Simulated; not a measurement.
The parent structure is GaN in the zinc blende structure (space group F-43m, No. 216).

```xyz
2
Lattice="0.0000 2.2743 2.2743 2.2743 0.0000 2.2743 2.2743 2.2743 0.0000" Properties=species:S:1:pos:R:3 pbc="T T T"
N      3.4114     3.4114     3.4114
Ga     0.0000     0.0000     0.0000
```

Cartesian axes are those of the cell as printed.

Computed with PBE, no spin-orbit coupling.

Base values:

| Quantity | Result |
|---|---|
| Smallest direct gap | 1.54 eV |
| Shortest interatomic distance | 1.970 Å |

Modification: a free-standing slab of 5 layers (10 atoms, 2 a layer) is cut normal to [110], with 15 Å of vacuum and the in-plane cell held at bulk.

Estimate the effect on the smallest direct gap.

The smallest direct gap shrinks by 0.02 eV, from 1.54 eV to 1.52 eV.

How does this affect the excess energy per area of both faces?

The excess energy per area of both faces (slab less bulk energy over the cell's area: twice a surface energy) amounts to 3.41 J/m².

What does the calculation give for the shortest interatomic distance after the change?

The shortest interatomic distance falls by 0.1073 Å to 1.862 Å.

Estimate the effect on the gap character.

The gap character is indirect, Γ–Z (40 % along) → Γ.

Slab and bulk use different k-meshes, which limits the precision of the excess energy. Stability against distortions was not tested. This is not the structure that GaN has at room temperature and ambient pressure. Labels are those of the standard path for the cell's own space group.
